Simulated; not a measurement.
Start of a relaxation of C 10H (hcchhhcchh) (a stacking that need not occur in nature):

```xyz
20
Lattice="2.5255 0.0000 0.0000 -1.2627 2.1871 0.0000 0.0000 0.0000 20.6203" Properties=species:S:1:pos:R:3 pbc="T T T"
C      0.0000     0.0000     0.0000
C      0.0000     0.0000     1.5465
C      0.0000     2.9162     2.0620
C      0.0000     2.9162     3.6086
C      0.0000     1.4581     4.1241
C      0.0000     1.4581     5.6706
C      0.0000     0.0000     6.1861
C      0.0000     0.0000     7.7326
C      0.0000     1.4581     8.2481
C      0.0000     1.4581     9.7947
C      0.0000     0.0000    10.3102
C      0.0000     0.0000    11.8567
C      0.0000     1.4581    12.3722
C      0.0000     1.4581    13.9187
C      0.0000     2.9162    14.4342
C      0.0000     2.9162    15.9808
C      0.0000     0.0000    16.4963
C      0.0000     0.0000    18.0428
C      0.0000     2.9162    18.5583
C      0.0000     2.9162    20.1048
```

Computed with PBE (plane waves to 420 eV, PAW). Scalar-relativistic, without spin–orbit coupling. Its k-point mesh 9×9×2, Fermi–Dirac width 0.01 eV.

Held fixed: nothing of the cell; free forces relaxed under 0.01 eV/Å.

### Question
What does it relax into, and how much energy is released?

### Answer
The energy falls by 0.060 eV, and the end has space group P6_3/mmc, which the start had and the run cannot lower.

```xyz
20
Lattice="2.5169 0.0000 0.0000 -1.2584 2.1797 0.0000 0.0000 0.0000 20.7903" Properties=species:S:1:pos:R:3 pbc="T T T"
C      0.0000     0.0000     0.0074
C      0.0000     0.0000     1.5749
C      0.0000     2.9063     2.0948
C      0.0000     2.9063     3.6399
C      0.0000     1.4531     4.1564
C      0.0000     1.4531     5.7015
C      0.0000     0.0000     6.2214
C      0.0000     0.0000     7.7890
C      0.0000     1.4531     8.3127
C      0.0000     1.4531     9.8787
C      0.0000     0.0000    10.4025
C      0.0000     0.0000    11.9701
C      0.0000     1.4531    12.4900
C      0.0000     1.4531    14.0351
C      0.0000     2.9063    14.5515
C      0.0000     2.9063    16.0966
C      0.0000     0.0000    16.6165
C      0.0000     0.0000    18.1841
C      0.0000     2.9063    18.7079
C      0.0000     2.9063    20.2739
```
